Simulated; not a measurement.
The reference is SnS2 in the CdI2 type structure (space group P-3m1, No. 164; a = 3.661 Å, c = 5.964 Å; layered, stacked along the Cartesian z axis). Axes: x lies along a and z along c of the hexagonal cell.

Method: Kohn–Sham DFT with the r2SCAN+rVV10 functional, run with PAW and 500 eV plane waves, no spin-orbit coupling.

Before the change:

```
Property              Result
-------------------  -------
Band gap             1.76 eV
Smallest direct gap  2.23 eV
```

Now apply this change: biaxial strain +2.30 %, plane normal [001], relaxed out of plane (Cartesian); in-plane vectors clamped, the third vector and the atoms free.

Q: How does this affect the out-of-plane strain?

A: The out-of-plane strain amounts to -1.98 %.

Q: What happens to the valence-band top at Γ?

A: The valence-band top at Γ (three highest levels, from the VBM) amounts to 0.00, -0.75, -0.75 eV.

Q: What happens to the band gap?

A: The band gap decreases by 0.27 eV (1.76 eV → 1.49 eV).

Q: What does the calculation give for the smallest direct gap after the change?

A: The smallest direct gap drops by 0.504 eV (2.23 eV → 1.72 eV).

No phonon test of stability was made.
